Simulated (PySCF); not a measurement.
PySCF 2.14.0, PBE0/def2-svp, df: C=C/C=C(\[SiH2]C)[SiH2][SiH3], 22 atoms. The geometry is a generated start, not checked to be a minimum at this level.

```json
{
  "task": "energy and gradient",
  "method": "pbe0",
  "basis": "def2-svp",
  "two_electron_scheme": "density fitting",
  "mol.max_memory": "7000 MB",
  "mf.init_guess": "minao (default)",
  "mf.DIIS": "CDIIS (default)",
  "mf.diis_space": "8 (default)",
  "mf.conv_tol": "1e-09 (default)",
  "basis functions (reference run)": "194",
  "grid points (reference run)": "1736320"
}
```

```xyz
22

C      2.2136    -2.5344     1.6114
C      1.7645    -1.4096     1.0413
C      0.3793    -1.2245     0.6636
C     -0.1724    -0.1297     0.1030
Si     0.6427     1.4818    -0.3431
C      0.7623     2.6103     1.1189
Si    -1.9998    -0.0573    -0.3246
Si    -2.3494    -0.4583    -2.5797
H      3.2612    -2.6354     1.8776
H      1.5630    -3.3758     1.8271
H      2.4770    -0.6110     0.8547
H     -0.2589    -2.0871     0.8715
H     -0.0956     2.1548    -1.4414
H      2.0047     1.2012    -0.8611
H      1.2612     3.5465     0.8504
H      1.3344     2.1486     1.9295
H     -0.2288     2.8613     1.5092
H     -2.7036    -1.0945     0.4783
H     -2.5621     1.2598     0.0818
H     -1.6470     0.5571    -3.4106
H     -3.8021    -0.3979    -2.8988
H     -1.8440    -1.8060    -2.9587
```
Charge 0, spin multiplicity 1.

The reference run has mf.grids.level = 8; it is not itself proven converged. Each setting ran once; only counts and results are compared.

Measured:

```json
[
 {"setting": "the reference", "grid points": "1736320", "energy against the reference": "—", "difference in forces (largest component)": "—"},
 {"setting": "mf.grids.level = 6", "grid points": "992272", "energy against the reference": "under 0.001 meV/atom", "difference in forces (largest component)": "0.026 meV/Å"},
 {"setting": "mf.grids.level = 5", "grid points": "675112", "energy against the reference": "under 0.001 meV/atom", "difference in forces (largest component)": "0.070 meV/Å"},
 {"setting": "mf.grids.level = 4", "grid points": "449712", "energy against the reference": "under 0.001 meV/atom", "difference in forces (largest component)": "0.18 meV/Å"},
 {"setting": "mf.grids.level = 3 (default)", "grid points": "265448", "energy against the reference": "−0.0064 meV/atom", "difference in forces (largest component)": "0.61 meV/Å"},
 {"setting": "mf.grids.level = 2", "grid points": "167032", "energy against the reference": "+0.0075 meV/atom", "difference in forces (largest component)": "1.4 meV/Å"},
 {"setting": "mf.grids.level = 1", "grid points": "79744", "energy against the reference": "−0.012 meV/atom", "difference in forces (largest component)": "4.6 meV/Å"}
]
```

Q: Estimate the difference from the reference for mf.grids.level = 0.

A: grid points: 18984; energy against the reference: +170 meV/atom; difference in forces (largest component): 77 meV/Å. Total energies are compared; such shifts often cancel in part in energy differences. The gradients leave out the derivatives of the grid weights.
